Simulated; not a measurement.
CrN (F-43m, No. 216; start mp-1018157), treated with r²SCAN (plane waves, PAW).

Numerical settings: plane-wave cutoff 500 eV, 16×16×16 k mesh, Fermi–Dirac smearing 0.05 eV, spin-polarised start, scalar-relativistic PAW data made under PBE.

Cell (relaxed at this level):

CrN is modelled in the cubic space group F-43m (No. 216), the zinc blende structure, Pearson symbol cF8. Conventional cell: a = b = c = 4.3901 Å, α = β = γ = 90.00°. Cr on 4d is coordinated by 4 N at 1.901 Å (tetrahedral). N on 4a has 4 Cr at 1.901 Å (tetrahedral). (Neighbours: up to the widest gap in distance over summed covalent radii, below 1.35, at either atom; cation-cation and far metal-metal contacts left out.)
(The calculation used a cell of 2 atoms; values per cell refer to that cell.)

Estimate the magnetic moment (largest site, within a sphere) that the calculation returns.


magnetic moment (largest site, within a sphere): 1.80 μB

The run finds no gap.

Note: the magnetic order was assumed (ferromagnetic, with one Cr per cell), not searched for or taken from measurement; the relaxation could not lower the start's symmetry, so the cell can be a saddle point above a distorted one.

Moments are spin moments.

Static lattice: no zero-point or thermal effects.

The zinc blende cell is a hypothetical form from the Materials Project; CrN as usually made has the rock-salt structure and orders antiferromagnetically when cold.
